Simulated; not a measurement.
Adsorption energy and surface dipole of F on the 1x1 (001) (indexed on the two-atom tetragonal cell) surface of TiAl (cut with top plane Ti), one in a 2x2 cell, started at the site 'hollow Ti-Ti-Ti-Ti over Al at depth 1.9 Å', worked from the runs' numbers; total energies count from the potentials' own zero.

Calculation: RPBE, at the PBE geometry (plane waves to 420 eV, PAW).

Set-up: 21 atoms, 7.9 Å thick at the start under the adsorbate (thin: gaps and levels are the slab's own); mesh 5x5x1; 0.1 eV smearing; dipole correction on; single point; on the structure that PBE left under its start's symmetry; no spin, no spin-orbit, no U, no dispersion correction. At the end it is bonded to 4 Ti. In PBE this state lies 0.07 eV over the lowest of the starts that converged ('bridge Ti-Ti (span 2.8 Å)').

| quantity | value |
|---|---|
| slab with the adsorbate | -35182.605 eV |
| clean slab, same cell and mesh | -34370.050 eV |
| reference, ½ F2(g) | -807.793 eV |
| area of the cell | 31.93 Å² |
| change of the step from the bottom to the top vacuum level | -0.418 eV |

What is the adsorption energy against this reference?

E(slab + adsorbate) − E(slab) − E(reference) = -4.76 eV, so in this state the adsorbate is more stable than in the reference, at a coverage of 3.13 a nm².

What dipole does adsorption add to the slab along the outward normal (Helmholtz relation, ε₀ = 0.005526 e/(V·Å))?

p = −ε₀·A·ΔV = 0.074 e·Å = 0.35 D; its positive end points to the vacuum, which lowers the vacuum level.
